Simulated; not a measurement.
Starting geometry of a relaxation of a model of amorphous hafnium silicate (Hf₁₀Si₁₀O₄₀), as a machine-learned potential (CHGNet) left it. It is a model cell: composition and starting density were chosen by hand, and all elements were melted together.

```
CELL_PARAMETERS angstrom
      9.29487     0.00000     0.00000
      0.00000     9.29487     0.00000
      0.00000     0.00000     9.29487
ATOMIC_POSITIONS crystal
  Hf 0.16075 0.82440 0.38202
  Hf 0.74209 0.16645 0.91641
  Hf 0.86316 0.51699 0.07637
  Hf 0.70128 0.58432 0.69313
  Hf 0.02830 0.41165 0.75897
  Hf 0.84749 0.91507 0.13787
  Hf 0.55735 0.82067 0.38632
  Hf 0.35973 0.45405 0.57127
  Hf 0.35635 0.79977 0.73105
  Hf 0.04955 0.01941 0.78668
  Si 0.13155 0.40335 0.29156
  Si 0.33940 0.07024 0.56197
  Si 0.12688 0.10929 0.14322
  Si 0.70163 0.25033 0.25814
  Si 0.46768 0.09184 0.14635
  Si 0.03366 0.68633 0.89391
  Si 0.57944 0.70640 0.00140
  Si 0.72732 0.29813 0.57780
  Si 0.36567 0.59321 0.21262
  Si 0.85552 0.84598 0.49359
  O  0.70887 0.18114 0.70434
  O  0.85691 0.35331 0.92490
  O  0.76607 0.23535 0.42061
  O  0.06897 0.52295 0.95409
  O  0.28276 0.44020 0.20551
  O  0.47108 0.61801 0.35766
  O  0.26759 0.01367 0.71799
  O  0.16042 0.79929 0.85134
  O  0.59527 0.41698 0.57976
  O  0.68524 0.75606 0.13752
  O  0.69139 0.59989 0.91058
  O  0.94023 0.93446 0.61486
  O  0.29794 0.09926 0.12404
  O  0.50537 0.82230 0.89468
  O  0.94080 0.73802 0.03551
  O  0.25272 0.72642 0.22116
  O  0.54744 0.12590 0.99360
  O  0.17338 0.43360 0.45811
  O  0.38441 0.23507 0.56669
  O  0.25035 0.72996 0.55311
  O  0.04891 0.96172 0.21222
  O  0.78638 0.13273 0.15133
  O  0.71600 0.40803 0.18770
  O  0.08615 0.23829 0.25226
  O  0.23661 0.45407 0.73610
  O  0.46872 0.93592 0.55731
  O  0.06784 0.11908 0.98013
  O  0.53092 0.20734 0.26410
  O  0.84829 0.42440 0.61986
  O  0.96509 0.74657 0.40333
  O  0.99497 0.49686 0.23794
  O  0.49165 0.93635 0.22781
  O  0.71657 0.74923 0.55354
  O  0.48091 0.62594 0.68296
  O  0.23019 0.02156 0.43549
  O  0.93435 0.64041 0.75326
  O  0.84297 0.97796 0.91897
  O  0.76055 0.92366 0.36153
  O  0.03037 0.20798 0.70931
  O  0.45738 0.59967 0.06526
```

The numbers are results of PBE (plane waves to 420 eV, PAW), not measurements. Sampling: the zone centre alone; Fermi-Dirac width 0.02 eV; no spin polarisation. The cell may change its volume, not its shape.

Bonds are counted up to Hf-Hf 3.34 Å, Hf-Si 2.89 Å, Hf-O 2.60 Å, Si-Si 2.60 Å, Si-O 1.92 Å, O-O 1.58 Å. Two cations that share two anions don't count as bonded, nor two that share one unless they lie closer than Hf-Hf 3.25 Å, Hf-Si 2.81 Å, Si-Si 2.38 Å.

Q: What does the relaxation do?

A: The energy falls by 5 meV/atom in 13 steps, and the largest force component goes from 0.38 to 0.017 eV/Å. Self-consistency was reached. The volume changes by +4.1 %, to 835.8 Å³ (the energy change holds a step of up to some meV/atom where a fresh plane-wave basis is taken at the new cell). Stress components of up to 1.2 GPa stay. Mean coordination at one set of cut-offs (metal atoms count anions alone where O, N, F or Cl are present): Hf 5.60 to 5.60, Si 4.00 to 4.00, O 2.40 to 2.40.

Q: Which 6 atoms move most, and how (Å, apart from the cell's own change and a common shift)?

A: 
| atom | dx | dy | dz |
|---|---|---|---|
| O47 | 0.19 | -0.05 | -0.05 |
| O44 | 0.12 | 0.05 | -0.14 |
| O26 | 0.07 | 0.13 | -0.10 |
| O38 | 0.13 | -0.03 | -0.12 |
| O52 | 0.10 | 0.08 | 0.11 |
| O30 | 0.00 | 0.10 | -0.14 |
